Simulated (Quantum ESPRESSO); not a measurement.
Worked example: relaxation of the atoms of ZrO2 (cubic fluorite with the Zr atom displaced, which lowers the symmetry to I4mm; 3 atoms in the cell) in Quantum ESPRESSO.

Computed with PBE, PSlibrary PAW (PBE) pseudopotentials (plane waves; Quantum ESPRESSO).

This input was run:

```fortran
&CONTROL
  calculation = 'relax'
  outdir = './out'
  pseudo_dir = './'
  verbosity = 'high'
  forc_conv_thr = 1.9e-03
/
&SYSTEM
  ibrav = 0
  nat = 3
  ntyp = 2
  ecutwfc = 55
  ecutrho = 330
  occupations = 'smearing'
  smearing = 'fd'
  degauss = 0.000734986
/
&ELECTRONS
  conv_thr = 1e-10
  mixing_beta = 0.7
/
&IONS
/
ATOMIC_SPECIES
Zr    91.2240  Zr.pbe-spn-kjpaw_psl.1.0.0.UPF
O     15.9990  O.pbe-n-kjpaw_psl.0.1.UPF
CELL_PARAMETERS {angstrom}
   0.00000000     2.55772500     2.55772500
   2.55772500     0.00000000     2.55772500
   2.55772500     2.55772500     0.00000000
ATOMIC_POSITIONS {angstrom}
Zr    0.00000000    0.00000000    0.15000034
O     1.27886250    1.27886250    1.27886250
O     3.83658750    3.83658750    3.83658750
K_POINTS {automatic}
8 8 8  0 0 0
```

Log, with long lists cut:

```
     Self-consistent Calculation

     iteration #  1     ecut=    55.00 Ry     beta= 0.70

---- Real-time Memory Report at c_bands before calling an iterative solver
           121 MiB given to the printing process from OS
            48 MiB allocation reported by mallinfo(arena+hblkhd)
------------------

     total energy              =    -390.41102145 Ry
     estimated scf accuracy    <       1.12278487 Ry

     iteration #  2     ecut=    55.00 Ry     beta= 0.70

---- Real-time Memory Report at c_bands before calling an iterative solver
           151 MiB given to the printing process from OS
   [... lines left out ...]

---- Real-time Memory Report at c_bands before calling an iterative solver
           165 MiB given to the printing process from OS
            72 MiB allocation reported by mallinfo(arena+hblkhd)
------------------

     total energy              =    -390.99190153 Ry
     estimated scf accuracy    <          1.3E-10 Ry

     iteration # 14     ecut=    55.00 Ry     beta= 0.70

---- Real-time Memory Report at c_bands before calling an iterative solver
           165 MiB given to the printing process from OS
            72 MiB allocation reported by mallinfo(arena+hblkhd)
------------------
     End of self-consistent calculation

     the Fermi energy is    13.9990 ev

!    total energy              =    -390.99190153 Ry
     estimated scf accuracy    <          5.2E-12 Ry
     smearing contrib. (-TS)   =       0.00000000 Ry
     internal energy E=F+TS    =    -390.99190153 Ry

      -> PAW hartree energy AE =     103.37532099 Ry
      -> PAW hartree energy PS =    -102.77094243 Ry
      -> PAW xc energy AE      =    -259.85286360 Ry
      -> PAW xc energy PS      =      30.22046937 Ry
      -> total E_H with PAW    =      28.08182500 Ry
      -> total E_XC with PAW   =    -262.68920208 Ry

     convergence has been achieved in  14 iterations

     Forces acting on atoms (cartesian axes, Ry/au):

     atom    1 type  1   force =     0.00000000    0.00000000   -0.03006401
   [... lines left out ...]
     Total force =     0.036821     Total SCF correction =     0.000001
     the Fermi energy is    14.0838 ev
!    total energy              =    -390.99580217 Ry
     Total force =     0.000067     Total SCF correction =     0.000000
     bfgs converged in   6 scf cycles and   5 bfgs steps
   [... lines left out ...]

     End of BFGS Geometry Optimization

     Final energy             =    -390.9958021697 Ry

     File ./out/pwscf.bfgs deleted, as requested
Begin final coordinates

ATOMIC_POSITIONS (angstrom)
Zr               0.0000000000        0.0000000000        0.0502216832
O                1.2788625000        1.2788625000        1.3287518284
O                3.8365875000        3.8365875000        3.8864768284
End final coordinates

   JOB DONE.
```

The run converged.  The full log also holds: “c_bands:  1 eigenvalues not converged”. The full log also holds: “WARNING: bfgs curvature condition failed, Theta= 0.999”.

Summary of the result:
- Free energy E − TS = -5319.7689 eV
- Top of the valence band (on the code's own zero) = 12.01 eV
- Gap on the k-point mesh = 3.30 eV
- Largest force (vector length) = 0.001 eV/Å
- Relaxation steps = 5

The starting cell has typed, rounded lattice constants, without a prior relaxation at this level. Its lattice was rescaled by up to half a per cent. For this run, on top of that: one atom moved by 0.15 angstrom. The atoms relax back to the cubic fluorite arrangement, shifted as a whole, so the energy and gap above are those of cubic ZrO2 at this fixed cell. The relaxation keeps the symmetry of its start, so its end need not be a minimum.

Cost on one core of a shared machine: roughly 4 min.
